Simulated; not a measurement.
Consider a (110) superlattice of 7 layers of AlN and 7 of TiN (both in the rock salt type), in-plane lattice that of MgO; the cell holds Al7N14Ti7 (AlN held in this type, which need not be the stable form). TiN is a metal, and barriers are from its Fermi level to the edges of the other layer.

Method: PBE (plane waves to 420 eV, PAW). Scalar-relativistic, without spin–orbit coupling; the runs are not spin-polarised. Its k-point mesh 12×9×2, Fermi–Dirac width 0.05 eV.

Predict its period and band alignment.


* **period**: 20.51 Å
* **in-plane lattice vector**: 3.008 Å
* **strain of bulk AlN held on this lattice, in plane and along the normal**: +4.50 %, then -0.88 %
* **hole barrier (PBE)**: 1.30 eV
* **electron barrier (PBE)**: 1.90 eV
